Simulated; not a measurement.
Data:

End structure of monolayer 1T SnS2:

```
CELL_PARAMETERS angstrom
      3.70114     0.00000     0.00000
     -1.85057     3.20528     0.00000
      0.00000     0.00000    22.00000
ATOMIC_POSITIONS crystal
  Sn 0.00000 0.00000 0.50000
  S  0.33333 0.66667 0.56720
  S  0.66667 0.33333 0.43280
```

Slab: 3 atoms; k 12x12x1, smearing 0.025 eV, dipole-corrected; all atoms relaxed; symmetry of the start imposed; no spin, no spin-orbit, no U.

Q: Predict the gap of the slab on its k-mesh from PBE run with an electronic-structure code.

A: 1.57 eV

Q: Predict the highest filled level below the top vacuum level from PBE.

A: 6.83 eV
